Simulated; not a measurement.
Structure of amorphous As$_{48}$ (periodic cell): The frame is taken from the quench, at a set temperature of 300 K (mean kinetic temperature of the stretch 342 K), run with the CHGNet potential and a short-range wall. The volume is set by the preparation, not predicted. It is a model cell: composition and starting density were chosen by hand, and all elements were melted together. Levels lie close to the Fermi energy in this frame, and no moments were tried. The stretch lasted under a few ps.

```yaml
crystal:
  lattice:
    - [10.90255, 0.00000, 0.00000]
    - [0.00000, 10.90255, 0.00000]
    - [0.00000, 0.00000, 10.90255]
  atoms:
    - { symbol: As, position: [0.04000, 0.28586, 0.57208] }
    - { symbol: As, position: [0.34302, 0.86105, 0.37079] }
    - { symbol: As, position: [0.34971, 0.68949, 0.91613] }
    - { symbol: As, position: [0.28920, 0.96625, 0.70309] }
    - { symbol: As, position: [0.52819, 0.80134, 0.10738] }
    - { symbol: As, position: [0.12075, 0.88790, 0.89443] }
    - { symbol: As, position: [0.00798, 0.95376, 0.54084] }
    - { symbol: As, position: [0.80284, 0.50034, 0.77138] }
    - { symbol: As, position: [0.62309, 0.98850, 0.21976] }
    - { symbol: As, position: [0.18463, 0.81052, 0.58397] }
    - { symbol: As, position: [0.53211, 0.98624, 0.89272] }
    - { symbol: As, position: [0.11949, 0.33043, 0.13122] }
    - { symbol: As, position: [0.92757, 0.33854, 0.24974] }
    - { symbol: As, position: [0.71709, 0.26838, 0.43355] }
    - { symbol: As, position: [0.46624, 0.69002, 0.28085] }
    - { symbol: As, position: [0.89412, 0.75189, 0.54331] }
    - { symbol: As, position: [0.16796, 0.95808, 0.22971] }
    - { symbol: As, position: [0.49528, 0.43558, 0.25283] }
    - { symbol: As, position: [0.75480, 0.24583, 0.98821] }
    - { symbol: As, position: [0.23421, 0.61779, 0.09190] }
    - { symbol: As, position: [0.42272, 0.49927, 0.80330] }
    - { symbol: As, position: [0.90648, 0.97085, 0.82105] }
    - { symbol: As, position: [0.71736, 0.46489, 0.96669] }
    - { symbol: As, position: [0.51089, 0.92897, 0.67752] }
    - { symbol: As, position: [0.75064, 0.76070, 0.77168] }
    - { symbol: As, position: [0.23858, 0.17960, 0.85224] }
    - { symbol: As, position: [0.65694, 0.81674, 0.36050] }
    - { symbol: As, position: [0.05330, 0.48916, 0.97225] }
    - { symbol: As, position: [0.82241, 0.29250, 0.64237] }
    - { symbol: As, position: [0.41259, 0.28014, 0.54933] }
    - { symbol: As, position: [0.55910, 0.11389, 0.51610] }
    - { symbol: As, position: [0.20626, 0.50229, 0.44332] }
    - { symbol: As, position: [0.07044, 0.78095, 0.09049] }
    - { symbol: As, position: [0.56817, 0.19951, 0.84668] }
    - { symbol: As, position: [0.74942, 0.91024, 0.96407] }
    - { symbol: As, position: [0.87246, 0.52016, 0.11557] }
    - { symbol: As, position: [0.57058, 0.42717, 0.47554] }
    - { symbol: As, position: [0.14873, 0.68428, 0.80019] }
    - { symbol: As, position: [0.30791, 0.32364, 0.34130] }
    - { symbol: As, position: [0.96956, 0.45470, 0.43706] }
    - { symbol: As, position: [0.20548, 0.42907, 0.64920] }
    - { symbol: As, position: [0.96613, 0.99598, 0.32846] }
    - { symbol: As, position: [0.43896, 0.05976, 0.31949] }
    - { symbol: As, position: [0.40453, 0.31921, 0.94244] }
    - { symbol: As, position: [0.94215, 0.21299, 0.86708] }
    - { symbol: As, position: [0.88372, 0.77605, 0.30307] }
    - { symbol: As, position: [0.09744, 0.13756, 0.02216] }
    - { symbol: As, position: [0.62704, 0.58793, 0.67318] }
```

Level of theory: PBE-D3(BJ), scalar-relativistic without spin-orbit coupling (plane waves to 420 eV, PAW). Sampling: one k-point at (1/4, 1/4, 1/4); Fermi-Dirac width 0.05 eV; no spin polarisation. One k-point is coarse where levels lie close to the Fermi energy, as here: forces can move by some tenths of an eV/Å on a denser mesh.

Q: What static pressure (without the ions' kinetic part) does the frame have on this sampling and cutoff?

A: -1.14 GPa

Q: Which atoms bear the largest forces, and how large is the r.m.s. force component?

A: As8 (1.92 eV/Å along [0.71, 0.22, -0.67]), As7 (1.63 eV/Å along [-0.10, -0.14, 0.99]), As23 (1.58 eV/Å along [-0.82, -0.23, 0.53]), As5 (1.42 eV/Å along [0.47, 0.58, -0.66]), As34 (1.37 eV/Å along [0.80, 0.41, -0.44]), As36 (1.26 eV/Å along [0.58, 0.71, 0.40]), As22 (1.26 eV/Å along [0.59, 0.53, -0.61]), As4 (1.21 eV/Å along [0.54, 0.82, 0.18]). The r.m.s. component is 0.57 eV/Å.
